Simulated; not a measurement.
Input and output of a self-consistent single point for CsCu2Cl3 (Cmcm, 12 atoms in the cell) (unnamed code).

Computed with HSE06 (plane waves, PAW; the unnamed code).

```
CELL_PARAMETERS angstrom
      4.92746    -6.18379     0.00000
      4.92746     6.18379     0.00000
      0.00000     0.00000     5.36555
ATOMIC_POSITIONS crystal
  Cs 0.68987 0.31013 0.75000
  Cs 0.31013 0.68987 0.25000
  Cu 0.83228 0.83228 0.00000
  Cu 0.16772 0.16772 0.00000
  Cu 0.16772 0.16772 0.50000
  Cu 0.83228 0.83228 0.50000
  Cl 0.10466 0.89534 0.75000
  Cl 0.89534 0.10466 0.25000
  Cl 0.59856 0.84152 0.75000
  Cl 0.40144 0.15848 0.25000
  Cl 0.84152 0.59856 0.25000
  Cl 0.15848 0.40144 0.75000
```

Reference input (self-consistent single point, DFT, HSE06, plane waves, default PAW files): basis.ecutwfc = 420 eV; kpoints.mp_grid.grid = 2 2 3; hamiltonian.xc = hse06; hamiltonian.pseudopotentials = {kind: paw}, with the files named one by one; scf.occupations.method = fixed. This run's input differs from it in these lines:

Unnamed-code input:
```diff
@@ -19,3 +19,3 @@
 basis:
-  ecutwfc: 420.0
+  ecutwfc: 295.0
 kpoints:
```

The program printed (abridged):

```
   [... inner SCF lines left out ...]
SCF 1 stopped early in 6 iterations: F = -44329.498612 eV  dr2 = 1.02e-5
Functional: x = pbe(κ = 0.804, μ = 0.2195149727645171) + 0.25 (exact − pbe) at short range (hse, ω = 0.20786987370883472 Å⁻¹), c = pbe(β = 0.06672455060314922); HSE06 as pw.x's `hse` composes it (authors' and Libxc's form: `xc: wpbeh`)
Exchange kernel: α = 0.2500, screened, ω = 0.2079 Å⁻¹, Wigner–Seitz truncation, v(0) = 1034.0917 eV·Å³, q-mesh 2×2×3, nearest image of the exchange supercell L = 15.81 Å, pair-density grid 36×36×24, without the augmentation charges, whose exchange [...]
   [... lines left out ...]
hybrid outer 2: dexx = +3.302e-6 eV, tail = 2.45e-7 eV, Δε = 9.89e-3 eV (about 3.55e-4 eV left of the loop's levels), ΔF = 2.44e-3 eV/Å (tail 1.17e-3)
Exchange kernel: α = 0.2500, screened, ω = 0.2079 Å⁻¹, Wigner–Seitz truncation, v(0) = 1034.0917 eV·Å³, q-mesh 2×2×3, nearest image of the exchange supercell L = 15.81 Å, pair-density grid 36×36×24, without the augmentation charges, whose exchange [...]
SCF 4 converged in 2 iterations: F = -44341.494206 eV  dr2 = 9.73e-10
hybrid outer 3: dexx = +4.530e-9 eV, tail = 2.34e-9 eV, Δε = 1.77e-4 eV (about 2.97e-5 eV left of the loop's levels), ΔF = 8.62e-5 eV/Å (tail 1.54e-4)
the search or the solves at the SCF's close seem to have found levels that the self-consistency loop had missed (the run counts 3) …
hybrid SCF converged: 3 outer / 14 inner (+6 warm-up), last move |dexx| = 4.53e-9 eV, tail = 2.34e-9 eV
Stability not checked (fock_operator)
Free energy (F): -44341.494206 eV
Frozen-core exchange: fock
Internal energy: -44341.494206 eV  (E = F + TS)
E sigma→0 (E₀):  -44341.494206 eV
Fermi energy:    3.725030 eV
--- Forces (eV/Å), atoms counted from 1 ---
   [... lines left out ...]
  atom  12  Cl    -0.01301505    -0.05634215     0.00000000
--- Stress (GPa, compression-positive) ---
        0.155451       0.000000       0.000000
        0.000000       0.211936       0.000000
        0.000000       0.000000       0.582809
  P = ⅓ Tr σ = 0.3167 GPa (3.167 kbar)
  The stress holds the Pulay correction. Without it, at fixed plane waves, as pw.x and ABINIT print it: P = -4.8858 GPa
```

The run converged, with 20 iterations in all over 4 SCF loops. Against the reference run the free energy goes up by 81.0 meV/atom, the pressure goes from 0.13 to 0.32 GPa, the largest force goes from 0.108 to 0.081 eV/Å and the gap on the mesh goes from 3.582 to 3.642 eV.

The starting cell comes from a database of computed structures (which also holds hypothetical and non-ambient phases and stackings), without a prior relaxation at this level. Its lattice was rescaled by a random factor within 2.5 % of one. The unnamed code's pressure includes its estimate of the finite-basis (Pulay) stress. Without the estimate this run gives -4.89 GPa. The cutoff lies below the one recommended for these files.

Cost on one core of a shared machine: roughly 2 min.
